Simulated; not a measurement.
## Response to strain in ScCuO2

Consider ScCuO$_{2}$ (space group P6_3/mmc, No. 194; a = 3.2029 Å, c = 11.2843 Å). Axes: x lies along a and z along c of the hexagonal cell.

Strains are applied to the cell and any free atomic positions relax.

The values are results of PBEsol, spin-orbit coupling left out, not measurements.

Notes on the quantities. energy relative to the base: free energy F.

```csv
case,energy relative to the base,band gap,volume per atom
base,0 meV/atom,2.33 eV,12.53 Å³
uniaxial strain ε_zz = +0.75 %,+0.9 meV/atom,2.31 eV,12.63 Å³
uniaxial strain ε_zz = +1.50 %,+3.4 meV/atom,2.30 eV,12.72 Å³
uniaxial strain ε_zz = +2.25 %,+7.5 meV/atom,2.28 eV,12.81 Å³
uniaxial strain ε_zz = +3.00 %,+13 meV/atom,2.27 eV,12.91 Å³
```

Stability against distortions was not tested. No Hubbard U is applied. The final runs are not spin-polarised.
